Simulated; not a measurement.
# How the smallest direct gap on the k points sampled of PbSnS₂ (within 0.1 Å of Cc, No. 9, 8 atoms in the cell; start mp-1218961) moves with the method

No measured value is used here.

| level (code) | value (eV) | cell (Å³/atom) |
|---|---|---|
| LDA | 1.07 | 23.46 |
| PBEsol+SOC | 0.61 | 24.59 |
| dielectric-dependent PBEsol hybrid | 1.38 | 24.59 |
| HSE06+SOC | 1.25 | 24.59 |
| PBE0 | (withheld) | 24.59 |

Question: Complete the blanks.

Answer: 
- PBE0, value (eV): 2.26

At these levels the smallest gap is indirect and lower: LDA 0.69, PBEsol+SOC 0.50, dielectric-dependent PBEsol hybrid 1.02, HSE06+SOC 1.14, PBE0 1.86 eV. Computed values are for a static lattice. Levels without +SOC have no spin–orbit coupling; where heavier elements are present it shifts gaps, mostly down, and can invert bands.  The dielectric-dependent PBEsol hybrid took an exact-exchange fraction of 0.059 (1/ε∞ as computed). Values are at the PBE-D3(BJ) cell; LDA at the level's own relaxed cell. Cutoffs and k meshes differ between the levels. The program's density-functional and Hartree–Fock values are scalar-relativistic unless marked +SOC, with PAW data made under PBE.

A start named mp-… is a Materials Project structure, which need not be a measured phase.
